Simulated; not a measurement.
CaSe (Fm-3m): electron mass 0.382 mₑ, hole mass 0.601 mₑ, dielectric constants ε∞ = 6.02 and ε₀ = 11.8, effective LO phonon energy 33 meV (band masses from PBEsol with spin-orbit coupling, rigid bands run with cell and atoms relaxed with PBEsol; dielectric constants and zone-centre modes from LDA on its own relaxed cell).

Estimate a shallow donor's binding energy, its radius and the Mott density in the hydrogenic model.

E_d = 13.606 eV × m/ε₀² = 37.3 meV and a = 0.0529 nm × ε₀/m = 1.63 nm; n^(1/3) a = 0.26 gives 4.0e18 cm⁻³. The orbit spans many cells, as the model needs, but the binding energy exceeds the phonon energy, so the lattice screens only in part: with ε₀ the binding energy is a low estimate and the radius a high one.

Bracket the exciton binding energy.

The reduced mass is 0.234 mₑ, which gives 22.8 meV with ε₀ and 87.7 meV with ε∞. The phonon energy lies between the two, so neither limit holds, and the model's value lies between them.

Isotropic masses (harmonic means over directions) and a parabolic band; the masses carry the functional's gap error.

Formula and space group known from diffraction (Crystallography Open Database), not checked to be the room-temperature form: CaSe (Fm-3m).
